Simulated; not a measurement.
Consider Cd in the hcp (Mg type) structure (space group P6_3/mmc, No. 194; a = 2.962 Å, c = 5.798 Å; hexagonal planes stacked along the Cartesian z axis).

The values are results of DFT with r2SCAN, PAW potentials and a 500 eV plane-wave cutoff, without spin-orbit coupling, not measurements.

For the base:

```
Item                Value
---------------  --------
Volume per atom  22.03 Å³
c/a ratio           1.958
```

It is then changed as follows: every Cd is replaced by Te, then cell and atoms are relaxed.

Tabulated Pauling electronegativity and covalent radius: Cd 1.69, 1.44 Å; Te 2.10, 1.38 Å.

**Question.** How does this affect the volume per atom and c/a ratio?

**Answer.** The volume per atom grows by 12.54 Å³ (22.03 Å³ → 34.57 Å³); the c/a ratio goes up by 0.5739 to 2.531.

No phonon test of stability was made. As relaxed here, Te is a hypothetical phase, not in the database extracts checked. Te kept the space group P6_3/mmc on relaxing, but its cell stretched so far along c that each atom's near neighbours are only the six in its own plane, against twelve in Cd. No dispersion term is included, though the relaxed Te is made of separated layers, so their spacing can come out too wide.
